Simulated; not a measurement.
Cell and atoms of amorphous Sn₁₈O₃₆:

```xyz
54
Lattice="9.1024 0.0000 0.0000 0.0000 9.1024 0.0000 0.0000 0.0000 9.1024" Properties=species:S:1:pos:R:3 pbc="T T T"
Sn     5.6498     2.9465     4.2365
Sn     7.5006     4.2472     1.2529
Sn     1.4636     7.6999     5.9905
Sn     8.4648     8.4815     3.4980
Sn     6.0592     6.0588     8.1101
Sn     1.5466     1.8116     8.4712
Sn     5.2075     7.5240     2.1275
Sn     4.4014     6.2582     5.1590
Sn     2.3267     3.5615     5.5494
Sn     2.9210     1.1916     3.0464
Sn     8.9766     6.9398     0.2498
Sn     7.8347     1.3732     6.1239
Sn     4.2925     3.0472     0.5196
Sn     7.0746     0.5847     0.0721
Sn     4.1725     9.0868     7.4543
Sn     1.8964     5.7653     2.5421
Sn     9.0027     2.6925     3.4407
Sn     2.7230     5.6371     8.3479
O      6.3194     2.6495     0.4888
O      2.5519     1.8221     1.1075
O      2.8433     4.5472     1.0130
O      6.0937     6.3523     6.1303
O      3.6192     8.5041     2.8594
O      6.6173     7.6327     3.5305
O      1.8057     3.6464     7.5656
O      6.5205     2.8662     5.9873
O      7.3776     7.7014     8.4162
O      4.3080     4.2094     5.0321
O      0.9404     0.8962     3.3292
O      7.8332     5.0814     8.5449
O      3.5486     8.1326     5.6733
O      7.4549     1.2535     3.9750
O      0.9232     6.5514     7.6152
O      4.5536     4.5692     8.1436
O      8.9282     5.7157     1.8960
O      0.9957     7.1379     3.9902
O      3.7412     1.8844     7.9776
O      1.8982     6.9599     0.8586
O      7.1926     3.9216     3.2824
O      8.9529     2.8395     1.4334
O      4.2091     7.1849     8.2451
O      8.7772     8.6715     5.6113
O      5.9448     5.8678     1.1315
O      0.2979     2.6779     5.4618
O      1.5839     4.0528     3.6539
O      8.6509     1.4014     8.0617
O      8.4735     8.7083     1.4077
O      2.5897     5.7063     6.0477
O      2.0095     0.0301     7.5309
O      4.5507     2.4630     2.6042
O      6.1642     0.5180     7.2448
O      3.9413     6.0834     3.1742
O      5.3182     9.0790     0.8091
O      3.2245     1.8141     4.9667
```

The numbers are results of PBE, scalar-relativistic without spin-orbit coupling (plane waves to 420 eV, PAW), not measurements.

A CHGNet melt-quench gave the starting glass, which DFT then relaxed. O atoms were pushed apart under 1.9 Å during the dynamics, to hinder bonds among them. It is the lowest in DFT energy of 2 quenches. It is a model cell: composition and starting density were chosen by hand, and all elements were melted together. No dispersion term was used. Its density started from a set value of 5.97 and ended at 5.97 g/cm³. Cooling (nominally 340 K/ps over its main leg) ran many orders faster than in experiment, which tends to leave more defects and strain. One small periodic cell is one sample of the glass; other quenches scatter about these values. The volume was held where the preparation left it, at a PBE pressure of -1.3 GPa (tension). Stress components on the final sampling reach 3.6 GPa. On a 2×2×2 Γ-centred mesh force components of up to 0.24 eV/Å stay, since the relaxation ran on the zone centre alone.

Neighbours within Sn-Sn 3.06 Å, Sn-O 2.54 Å, O-O 1.58 Å count as bonded. Two cations that share two anions don't count as bonded, nor two that share one unless they lie closer than Sn-Sn 2.97 Å.

### Question
Give the coordination numbers, mean bond lengths and angles.

### Answer

The mean coordination of Sn by anions is 5.72 (6 with 5, 11 with 6, 1 with 7). The mean coordination of O comes out as 2.86 (7 with 2, 27 with 3, 2 with 4) and the mean Sn-O bond comes out as 2.116 Å (spread 0.088 Å, 103 counted). The bond angle at Sn comes out as mean 104.2°, spread 28.8°. The bond angle at O is mean 114.9°, spread 16.6°.

### Question
List the pairs of like atoms that count as bonded by the rules above.

### Answer
There are none by these rules.
